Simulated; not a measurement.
N on the O site (N_O) in metastable polar orthorhombic ZrO2

Computed with PBE, PAW (plane waves to 420 eV). A supercell of 96 sites (2×2×2 repeats of a cell of 12 atoms) was used; the energies come from a 2×2×2 shifted sampling of its zone. Site at the start: the O(1) site. Charged cells carry a point-charge image correction with potential alignment at far atoms. Dielectric constants: PBE linear response of the host. Finite-size and sampling errors can reach tenths of an eV here.  Spin–orbit coupling is left out. Each state is the lowest found from its start.

Formation energies E_f are given with the Fermi level at the valence-band maximum. Chemical conditions: Zr-rich (Δμ(O) = -5.09 eV, Δμ(N) = -3.46 eV, bounded by rock-salt ZrN; only phases computed here count, gases as isolated molecules at 0 K). Reference phases: N: N2 molecule in a box, O: O2 molecule in a box.

Charges with a result: +1, 0, −1. Others weren't obtained, and one of them could lie lower, also by skipping a charge.

| charge | moment (μB) | point group | largest move off a lattice site (Å) | image correction with alignment (eV) | E_f, Zr-rich (eV) | above the lowest spin state (eV) |
|---|---|---|---|---|---|---|
| +1† | not spin-polarised | – | 0.89 | 0.05 | – | 0.00 |
| +1 | 2.0 | C1 | 0.20 | 0.05 | 3.32 | 0.72 |
| 0 | 1.0 | C1 | 0.08 | 0.00 | 3.61 | 0.00 |
| −1 | not spin-polarised | C1 | 0.08 | 0.06 | 4.65 | 0.00 |

† Not settled in this cell, so no level is given: charge +1: carriers not clearly localised.

Point groups are those of the whole cell at tolerances of 0.03 and 0.1 Å ("near" where only the looser one holds); none is given for unsettled states.

Transition levels above the valence-band maximum: ε(0/−1) = 1.04 eV. With a charge missing or unsettled, these needn't be thermodynamic levels.

Flagged in the runs: a host whose relaxation on this sampling wasn't shown to rest, a strain field that reaches the edge of the cell.

All states together cost about 6 core-hours (a rough figure).
